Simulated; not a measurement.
Consider PbTiO₃ (space group P4mm, No. 99; a = 3.8419 Å, c = 4.4871 Å). Axes: x, y, z lie along a, b, c of the conventional cell.

Calculations: r2SCAN, without spin-orbit coupling.

Base values:

- Pressure: -0.01 GPa
- Shortest interatomic distance: 1.741 Å
- Band gap: 2.15 eV
- Smallest direct gap: 3.16 eV

Now apply this change: biaxial strain +0.36 %, plane normal [001], relaxed out of plane (Cartesian); in-plane vectors clamped, the third vector and the atoms free.

Task: What does the calculation give for the out-of-plane strain, pressure, shortest interatomic distance, band gap and smallest direct gap after the change?

Result: The out-of-plane strain amounts to -1.06 %; the pressure (mean of the normal stresses, compression positive) decreases by 0.30 GPa (-0.01 GPa → -0.31 GPa); the shortest interatomic distance hardly moves (1.741 Å against 1.742 Å); the band gap hardly moves (2.15 eV against 2.14 eV); the smallest direct gap drops by 0.093 eV (3.16 eV → 3.06 eV).

Spin-orbit coupling, missing from the scalar runs, can matter with Pb. No phonon test of stability was made. All final runs are without spin polarisation.
